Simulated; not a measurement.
Start from Li2O in the anti-CdI2 type structure (space group P-3m1, No. 164; a = 3.0701 Å, c = 3.8537 Å; a hypothetical phase, not in the database extracts checked; layered, stacked along the Cartesian z axis).

Level of theory: Kohn–Sham DFT with the r2SCAN+rVV10 functional, run with PAW and 500 eV plane waves, without spin-orbit coupling.

Base values:

- Density = 1.58 g/cm³
- Gap character = indirect, A → Γ
- Band gap = 2.40 eV
- Width of the top valence band = 1.08 eV

Now apply this change: a hydrostatic pressure of 100 GPa.

What happens to the density?

The density increases by 1.897 g/cm³, from 1.58 g/cm³ to 3.47 g/cm³.

Predict the new gap character.

The gap character becomes indirect, K → L (base: indirect, A → Γ).

Estimate the effect on the band gap.

The band gap goes up by 3.70 eV (2.40 eV → 6.10 eV).

What does the calculation give for the width of the top valence band after the change?

The width of the top valence band rises by 3.73 eV (1.08 eV → 4.81 eV).

At 100 GPa the ratio c/a lies over 15 % below the base's, so the cell there is far from its starting form. Load acts through the strain it causes; cell and atoms are relaxed under it. Stability against distortions was not tested. No other phases were tried under pressure.
